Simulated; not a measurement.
Formation energies of neutral defects against the elements (graphite for carbon, diatomic gases, S8), in metastable zinc-blende AlN (eV), each at one geometry relaxed with PBE and evaluated with PBE, r2SCAN. Details: 64-site cell; 2×2×2 shifted k-points; no spin–orbit coupling; no Hubbard U; for some of the defects the strain field reaches the edge of the cell; neutral Se on the N site holds its extra electron at the edge of the host's conduction band, with no band-filling correction, so its energy hangs on the cell and k-mesh.

```
defect               PBE  r2SCAN
-----------------  -----  ------
Sc on the Al site   0.23    0.10
Bi on the N site   10.46   10.69
Cr on the Al site   3.48    3.33
Y on the Al site    1.59    1.43
Nb on the Al site   4.24    4.28
Se on the N site    4.96    5.19
N vacancy           5.53    6.29
Ge on the N site    8.33    8.63
B on the Al site    2.27    2.89
```

PBE less r2SCAN: over the 9 rows with both numbers (drawn at random from the settled rows of this host; unsettled states are left out), mean -0.19 eV, median -0.23 eV, mean size 0.29 eV, from -0.76 to 0.16 eV.
